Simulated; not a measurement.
The slab is Si(100) 2x1 dimer surface, one row of 4 dimers, 5 layers, bottom layer H-capped and fixed, every top atom capped by H; cell 7.7 x 15.3 Å; two neighbouring H replaced by OH; about 5 Å thick over the host's atoms, 24 atoms held; the lower dihydride is canted and the layers over it are shifted sideways by a few tenths of an Å, alike in all states. The numbers are results of PBE-D3(BJ) (plane waves to 420 eV, PAW), not measurements. Sampling: 2x1x1 k points. The slab states are spin-polarised. Slab thickness, cell and mesh are as stated and are not converged limits. Energies are static: no zero-point or thermal part. Each state was relaxed from one prepared geometry.

End state of this step: H2O attacks the fragment of BH3 (twice exchanged) and H2 forms. Atoms near the product:

```
atom     x (Å)  y (Å)   z (Å)
------  ------  -----  ------
Si(1)    9.338  4.461   7.610
H(30)    8.829  4.421   9.018
H(31)   12.269  4.463   8.993
Si(32)   9.091  8.323   7.697
Si(34)  11.939  8.315   7.707
O(62)   13.104  8.296   8.932
O(64)    7.865  8.404   8.857
B(a0)    6.689  7.694   9.058
H(a1)   10.593  6.811  10.525
O(c0)    6.808  6.368   9.396
H(c1)    9.957  6.413  10.459
H(c2)    5.950  5.917   9.477
```

### Question
What energy does it take to move H2 into the gas, one a cell, with the surface relaxed behind it, and what are its closest contacts before it leaves?

### Answer
0.09 eV. Its closest contacts to the rest of the cell: H(c1)...H(30) 2.70 Å, H(a1)...H(31) 3.27 Å, H(c1)...O(64) 3.30 Å.

Here BH3 is the monomer.
